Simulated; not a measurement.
The starting structures come from a database of crystals and need not be the phases stable at ambient conditions.

Evanescent states of Tl2TeCl6 (Fm-3m, not sure to be the ambient phase, 9 atoms a cell, 29.3 Å³ an atom) along the normal of (110)

These are r2SCAN (plane waves, PAW) values and carry that method's errors.

The gap is the functional's own, uncorrected, and κ follows it; spin-orbit coupling is left out.

Energies count from the valence-band top; κ is the least over a 4×4 mesh across the current.

| E (eV) | κ (1/Å) | where |
|---|---|---|
| 0.07 | 0.185 | off Γ |
| 0.21 | 0.280 | off Γ |
| 0.35 | 0.297 | off Γ |
| 0.49 | 0.311 | off Γ |
| 0.63 | … | off Γ |
| 0.77 | … | off Γ |
| 0.91 | … | off Γ |
| 1.05 | … | off Γ |
| 1.19 | … | off Γ |
| 1.33 | … | off Γ |
| 1.47 | … | off Γ |
| 1.61 | 0.280 | off Γ |
| 1.75 | … | off Γ |
| 1.89 | … | off Γ |
| 2.03 | … | off Γ |
| 2.17 | 0.218 | off Γ |
| 2.31 | 0.191 | off Γ |
| 2.45 | 0.156 | off Γ |
| 2.59 | 0.102 | off Γ |

Fill in the missing entries.


- 0.63, κ (1/Å): 0.315
- 0.77, κ (1/Å): 0.314
- 0.91, κ (1/Å): 0.312
- 1.05, κ (1/Å): 0.308
- 1.19, κ (1/Å): 0.304
- 1.33, κ (1/Å): 0.298
- 1.47, κ (1/Å): 0.290
- 1.75, κ (1/Å): 0.269
- 1.89, κ (1/Å): 0.255
- 2.03, κ (1/Å): 0.238
